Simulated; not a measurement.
Three (11-20) junctions of the wurtzite type, all on the lattice of GaN.

Plane-wave PAW runs of the program at 420 eV without spin–orbit coupling: superlattices relaxed at PBE give the line-up of the potential, and HSE06 the edges of the strained bulks, on coarser meshes and at the points of PBE's edges. Conduction edges are the lowest valleys, and lattices are PBE's, which mostly lie over measured ones. Materials are held in the type named, stable or not, and perovskites are cubic and untilted by symmetry.

```
junction      valence offset (eV)  conduction offset (eV)
------------  -------------------  ----------------------
MgO less GaN                -2.46                   -0.27
ZnO less MgO                +1.22                   -1.48
```

Q: What does the direct junction give for ZnO less GaN, and how well does transitivity hold?

A: Valence -0.87 eV and conduction -1.38 eV. The two steps sum to -1.24 eV for the valence edge, so the direct junction departs by +0.37 eV. The bulk edges cancel in the sum, so the departure lies in the three line-ups (interface dipoles, layer thickness, mesh).
